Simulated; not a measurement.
# A computed series for Al2Au: response to strain

Consider Al2Au (space group Fm-3m, No. 225; a = 6.061 Å; relaxed with 0.1 eV smearing). Axes: x, y, z lie along the cube axes.

Strains are applied to the cell and any free atomic positions relax.

Computed with PBE, scalar-relativistic without spin-orbit coupling.

Candidates:
(a) tensor shear ε_xy = +1.14 %
(b) tensor shear ε_xy = +2.00 %
(c) tensor shear ε_xy = +1.43 %
(d) tensor shear ε_xy = +0.57 %

Notes on the quantities. energy relative to the base: free energy F.

Question: Order them by energy relative to the base, highest first.

Answer: (b) tensor shear ε_xy = +2.00 % (+4.6 meV/atom), (c) tensor shear ε_xy = +1.43 % (+2.4 meV/atom), (a) tensor shear ε_xy = +1.14 % (+1.5 meV/atom), (d) tensor shear ε_xy = +0.57 % (+0.4 meV/atom)

No phonon test of stability was made.
